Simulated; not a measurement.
How far PBE-D3(BJ) and r2SCAN+rVV10 part for GaSe, biaxial strain +4.43 %, plane normal [001], relaxed out of plane

The parent structure is GaSe in the beta-GaS type structure (space group P6_3/mmc, No. 194; a = 3.7694 Å, c = 15.9642 Å; layered, stacked along the Cartesian z axis). Axes: x lies along a and z along c of the hexagonal cell.

(Cell as relaxed with PBE-D3(BJ).)

Levels (PAW, earlier PAW set): PBE-D3(BJ) (420 eV, no spin-orbit coupling); r2SCAN+rVV10 (500 eV, spin-orbit coupling left out).

Each level relaxes its own structure.

```csv
base,PBE-D3(BJ),r2SCAN+rVV10
volume per atom,24.55 Å³,24.57 Å³
lattice parameter a,3.769 Å,3.753 Å
band gap,0.87 eV,1.47 eV
```

Now apply this change: biaxial strain +4.43 %, plane normal [001], relaxed out of plane (Cartesian); in-plane vectors clamped, the third vector and the atoms free.

| quantity | PBE-D3(BJ) | r2SCAN+rVV10 |
|---|---|---|
| band gap | zero | … |
| shortest interatomic distance | 2.454 Å | … |
| pressure (mean of the normal stresses, compression positive) | -2.7 GPa | … |

What does r2SCAN+rVV10 give?


- band gap, r2SCAN+rVV10: 0.46 eV
- shortest interatomic distance, r2SCAN+rVV10: 2.439 Å
- pressure (mean of the normal stresses, compression positive), r2SCAN+rVV10: -3.1 GPa

They disagree on the band gap; PBE-D3(BJ)'s shortest interatomic distance lies 0.015 Å above r2SCAN+rVV10's (0.6 %); PBE-D3(BJ)'s pressure lies 0.4 GPa above r2SCAN+rVV10's. Neither level is exact; r2SCAN+rVV10 is the comparison here, not a measurement.

Whether these cells are dynamically stable was not tested. All final runs are without spin polarisation. Gaps under 0.05 eV, about the width of the smearing, are given as zero. A zero or small gap of GaSe under biaxial strain +4.43 %, plane normal [001], relaxed out of plane can be the functional's error rather than a property of the material.
